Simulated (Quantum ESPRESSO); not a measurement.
**Input and output of a self-consistent single point for Ta2O5 (Pbam, 14 atoms in the cell) (Quantum ESPRESSO)**

Method: PBEsol, GBRV 1.5 ultrasoft (PBESOL) pseudopotentials (plane waves; Quantum ESPRESSO).

The input file:

```fortran
&CONTROL
  calculation = 'scf',
  prefix = 'scf',
  outdir = './tmp',
  pseudo_dir = './',
  tprnfor = .true.,
  tstress = .true.,
/
&SYSTEM
  ibrav = 0,
  celldm(1) = 11.3350686243,
  nat = 14,
  ntyp = 2,
  ecutwfc = 40,
  ecutrho = 320,
  occupations = 'fixed',
  nbnd = 60,
/
&ELECTRONS
  conv_thr = 1e-10,
/
ATOMIC_SPECIES
Ta   180.9479  ta_pbesol_v1.uspp.F.UPF
O     15.9990  o_pbesol_v1.2.uspp.F.UPF
ATOMIC_POSITIONS {crystal}
Ta    0.2126900000    0.8616600000    0.5000000000
Ta    0.7873100000    0.1383400000    0.5000000000
Ta    0.7126900000    0.6383400000    0.5000000000
Ta    0.2873100000    0.3616600000    0.5000000000
O     0.2865200000    0.9015800000    0.0000000000
O     0.7134800000    0.0984200000    0.0000000000
O     0.7865200000    0.5984200000    0.0000000000
O     0.2134800000    0.4015800000    0.0000000000
O     0.5271400000    0.7783400000    0.5000000000
O     0.4728600000    0.2216600000    0.5000000000
O     0.0271400000    0.7216600000    0.5000000000
O     0.9728600000    0.2783400000    0.5000000000
O     0.0000000000    0.0000000000    0.5000000000
O     0.5000000000    0.5000000000    0.5000000000
K_POINTS {automatic}
4 3 6  0 0 0
CELL_PARAMETERS {alat}
   1.0000000000     0.0000000000     0.0000000000
   0.0000000000     1.7350031509     0.0000000000
   0.0000000000     0.0000000000     0.6138246758
```

Log, with long lists cut:

```
     Message from routine setup:
     using ibrav=0 with symmetry is DISCOURAGED, use correct ibrav instead
     G-vector sticks info
     --------------------
     sticks:   dense  smooth     PW     G-vecs:    dense   smooth      PW
     Sum        5675    2835    835               149913    52935    8525

     bravais-lattice index     =            0
     lattice parameter (alat)  =      11.3351  a.u.
     unit-cell volume          =    1551.0188 (a.u.)^3
     number of atoms/cell      =           14
     number of atomic types    =            2
     number of electrons       =       112.00
     number of Kohn-Sham states=           60
     kinetic-energy cutoff     =      40.0000  Ry
     charge density cutoff     =     320.0000  Ry
     scf convergence threshold =      1.0E-10
     mixing beta               =       0.7000
     number of iterations used =            8  plain     mixing
     Exchange-correlation= SLA  PW   PSX  PSC
                           (   1   4  10   8   0   0   0)

     crystal axes: (cart. coord. in units of alat)
               a(1) = (   1.000000   0.000000   0.000000 )
               a(2) = (   0.000000   1.735003   0.000000 )
               a(3) = (   0.000000   0.000000   0.613825 )

     reciprocal axes: (cart. coord. in units 2 pi/alat)
               b(1) = (  1.000000  0.000000  0.000000 )
               b(2) = (  0.000000  0.576368  0.000000 )
               b(3) = (  0.000000  0.000000  1.629130 )

     ./ta_pbesol_v1.uspp.F.UPF
     Pseudo is Ultrasoft + core correction, Zval = 13.0
     Using radial grid of  921 points,  7 beta functions with:
     Q(r) pseudized with  6 coefficients,  rinner =    1.300   1.300   1.300
                                                       1.300   1.300   1.300
                                                       1.300

     ./o_pbesol_v1.2.uspp.F.UPF
     Pseudo is Ultrasoft + core correction, Zval =  6.0
   [... lines left out ...]
         7        O      tau(   7) = (   0.7865200   1.0382606   0.0000000  )
         8        O      tau(   8) = (   0.2134800   0.6967426   0.0000000  )
         9        O      tau(   9) = (   0.5271400   1.3504224   0.3069123  )
        10        O      tau(  10) = (   0.4728600   0.3845808   0.3069123  )
        11        O      tau(  11) = (   0.0271400   1.2520824   0.3069123  )
        12        O      tau(  12) = (   0.9728600   0.4829208   0.3069123  )
        13        O      tau(  13) = (   0.0000000   0.0000000   0.3069123  )
        14        O      tau(  14) = (   0.5000000   0.8675016   0.3069123  )

     number of k points=    24
                       cart. coord. in units 2pi/alat
        k(    1) = (   0.0000000   0.0000000   0.0000000), wk =   0.0277778
        k(    2) = (   0.0000000   0.0000000   0.2715216), wk =   0.0555556
        k(    3) = (   0.0000000   0.0000000   0.5430432), wk =   0.0555556
   [... 21 lines left out ...]

     Dense  grid:   149913 G-vectors     FFT dimensions: (  72, 120,  40)

     Smooth grid:    52935 G-vectors     FFT dimensions: (  48,  80,  30)

     Initial potential from superposition of free atoms

     starting charge     111.9959, renormalised to     112.0000

     negative rho (up, down):  3.722E-01 0.000E+00
     Self-consistent Calculation

     iteration #  1     ecut=    40.00 Ry     beta= 0.70
     Davidson diagonalization with overlap
     ethr =  1.00E-02,  avg # of iterations =  2.0

     negative rho (up, down):  3.810E-01 0.000E+00

     total energy              =    -887.37629887 Ry
     estimated scf accuracy    <       6.17981792 Ry

     iteration #  2     ecut=    40.00 Ry     beta= 0.70
     Davidson diagonalization with overlap
     ethr =  5.52E-03,  avg # of iterations =  5.1

     negative rho (up, down):  3.845E-01 0.000E+00

     total energy              =    -885.92217483 Ry
     estimated scf accuracy    <      24.33550723 Ry

     iteration #  3     ecut=    40.00 Ry     beta= 0.70
     Davidson diagonalization with overlap
     ethr =  5.52E-03,  avg # of iterations =  3.0

     negative rho (up, down):  3.843E-01 0.000E+00

     total energy              =    -890.61722941 Ry
     estimated scf accuracy    <       0.16836014 Ry

   [... 14 blocks of this kind left out ...]

     iteration # 18     ecut=    40.00 Ry     beta= 0.70
     Davidson diagonalization with overlap
     ethr =  5.56E-12,  avg # of iterations =  2.8

     negative rho (up, down):  3.873E-01 0.000E+00

     total energy              =    -890.64362901 Ry
     estimated scf accuracy    <          3.2E-10 Ry

     iteration # 19     ecut=    40.00 Ry     beta= 0.70
     Davidson diagonalization with overlap
     ethr =  2.87E-13,  avg # of iterations =  4.3

     negative rho (up, down):  3.873E-01 0.000E+00
     End of self-consistent calculation

          k = 0.0000 0.0000 0.0000 (  6555 PWs)   bands (ev):

   -62.7559 -62.7557 -62.7549 -62.7548 -29.5117 -29.5112 -29.5100 -29.5004
   -29.3730 -29.3383 -29.3062 -29.2835 -29.2214 -29.2186 -29.2160 -29.2129
   -12.7010 -12.4545 -12.2824 -12.1360 -11.9620 -11.8564 -11.8136 -11.7299
   -11.4759 -11.3986  -0.4801  -0.4259   0.0902   0.3457   0.4553   0.8639
     0.9307   0.9571   1.2855   1.3807   1.4938   1.6135   1.9079   2.3227
     2.4628   2.4632   2.5343   2.5379   2.6994   2.7385   3.0609   3.1445
     3.3877   3.4484   3.4637   3.5829   3.7141   3.9557   3.9985   4.0606
     7.5729   8.0342   8.0926   8.7299

          k = 0.0000 0.0000 0.2715 (  6642 PWs)   bands (ev):

   -62.7554 -62.7553 -62.7544 -62.7543 -29.5096 -29.5092 -29.5082 -29.4986
   -29.3710 -29.3364 -29.3046 -29.2828 -29.2651 -29.2612 -29.2596 -29.2565
   -12.5648 -12.2835 -12.1029 -11.8754 -11.8708 -11.8028 -11.7212 -11.6249
   -11.4584 -11.3865  -0.4678  -0.4062   0.1354   0.3537   0.3955   0.4196
     0.5350   0.6787   0.7171   1.0743   1.3216   1.6845   1.7149   1.7564
     2.1906   2.4602   2.5220   2.5222   2.9067   2.9476   3.1945   3.2123
     3.2169   3.5206   3.6030   3.6665   3.9328   4.0159   4.1095   4.2069
     8.1062   8.1066   8.4317   8.5612

   [... 22 blocks of this kind left out ...]

     highest occupied, lowest unoccupied level (ev):     4.7972    7.5729

!    total energy              =    -890.64362901 Ry
     estimated scf accuracy    <          2.4E-12 Ry

     The total energy is the sum of the following terms:
     one-electron contribution =    -439.17350229 Ry
     hartree contribution      =     257.64757551 Ry
     xc contribution           =    -239.47238165 Ry
     ewald contribution        =    -469.64532059 Ry

     convergence has been achieved in  19 iterations

     negative rho (up, down):  3.873E-01 0.000E+00

     Forces acting on atoms (cartesian axes, Ry/au):

     atom    1 type  1   force =    -0.00440148   -0.00244732    0.00000000
     atom    2 type  1   force =     0.00440148    0.00244732    0.00000000
     atom    3 type  1   force =    -0.00440148    0.00244732    0.00000000
     atom    4 type  1   force =     0.00440148   -0.00244732    0.00000000
     atom    5 type  2   force =    -0.00636505   -0.00748394    0.00000000
     atom    6 type  2   force =     0.00636505    0.00748394    0.00000000
     atom    7 type  2   force =    -0.00636505    0.00748394   -0.00000000
     atom    8 type  2   force =     0.00636505   -0.00748394   -0.00000000
     atom    9 type  2   force =    -0.00384140   -0.01154804   -0.00000000
     atom   10 type  2   force =     0.00384140    0.01154804    0.00000000
     atom   11 type  2   force =    -0.00384140    0.01154804    0.00000000
     atom   12 type  2   force =     0.00384140   -0.01154804    0.00000000
     atom   13 type  2   force =     0.00000000    0.00000000    0.00000000
     atom   14 type  2   force =     0.00000000    0.00000000    0.00000000

     Total force =     0.032863     Total SCF correction =     0.000003

     negative rho (up, down):  3.873E-01 0.000E+00
          total   stress  (Ry/bohr**3)                   (kbar)     P=      -49.84
  -0.00036074   0.00000000   0.00000000          -53.07        0.00        0.00
   0.00000000  -0.00028216   0.00000000            0.00      -41.51        0.00
   0.00000000   0.00000000  -0.00037351            0.00        0.00      -54.95

   JOB DONE.
```

The run converged in 19 iterations.

The starting cell comes from a database of computed structures (which also holds hypothetical and non-ambient phases and stackings), without a prior relaxation at this level. Spin-orbit coupling is off. With a pressure of about -5 GPa the cell is away from its equilibrium volume at this level.

Cost on one core of a shared machine: roughly 6 min.
